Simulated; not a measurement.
Migration barriers of interstitials in oxides: PBE bands (plane waves to 420 eV, PAW, climbing-image NEB) beside r2SCAN single points (500 eV) at the PBE geometries. Forward barriers of single hops from the lowest site run, static nuclei, no finite-size correction. The rows are a random draw from the bands that converged and passed our checks of state and shape. Saddle orders were checked for a part of the study's bands only and are not shown. Charge states are imposed. No spin moments were set, so a lower open-shell state, as neutral interstitial C may have, is not ruled out. Spin-orbit coupling is left out.

```csv
Defect,Route,"Hop (Å), direction in the unit cell","End over start, densest mesh run (eV)",Cell and PBE mesh,r2SCAN k-points,PBE (eV)
"interstitial Mg in rock-salt MgO, charge +2",Mg moves farthest,"1.74 along (-0.31, 0.19, 0.19)",0.00,"64 sites, Γ",same mesh,1.14
"interstitial Cu in bixbyite In2O3, charge +1",Cu moves farthest,"1.89 along (0.13, 0.00, 0.13)",0.00,"80 sites, one k-point at (0.250, 0.250, 0.250)",same mesh,0.27
"interstitial Cu in rutile TiO2, charge +1",Cu moves farthest,"1.45 along (0.00, 0.00, -0.49)",0.00,"72 sites, one k-point at (0.250, 0.250, 0.250)",same mesh,0.05
"interstitial C in monoclinic HfO2, charge 0",C moves farthest,"3.01 along (-0.18, 0.50, 0.19)",0.00,"96 sites, Γ",same mesh,1.57
"interstitial F in wurtzite ZnO, charge -1",F moves farthest,"3.28 along (-1.00, 0.00, 0.00)",0.00,"72 sites, one k-point at (0.125, 0.250, 0.250)",same mesh,0.64
"interstitial F in rock-salt MgO, charge -1",F moves farthest,"2.12 along (0.50, 0.00, 0.00)",0.00,"64 sites, Γ",same mesh,0.96
"interstitial N in alpha quartz, charge -1",N moves farthest,"1.94 along (-0.15, 0.14, 0.27)",0.09,"72 sites, Γ",same mesh,1.68
"interstitial Na in polar orthorhombic HfO2, charge +1",Na moves farthest,"3.48 along (-0.50, 0.45, 0.00)",0.00,"96 sites, Γ",same mesh,2.51
```

What does r2SCAN give for each row, and how does it differ from PBE over these rows?

In the order of the rows: 1.20, 0.35, 0.05, 1.57, 0.63, 0.98, 1.78, 2.64 eV. Against PBE it lies higher in 4 of 8 rows and lower in 0 (differences over 0.03 eV). The mean difference is +0.05 eV (median +0.04) and the mean size 0.05 eV; the largest, +0.13 eV, is in row 8.
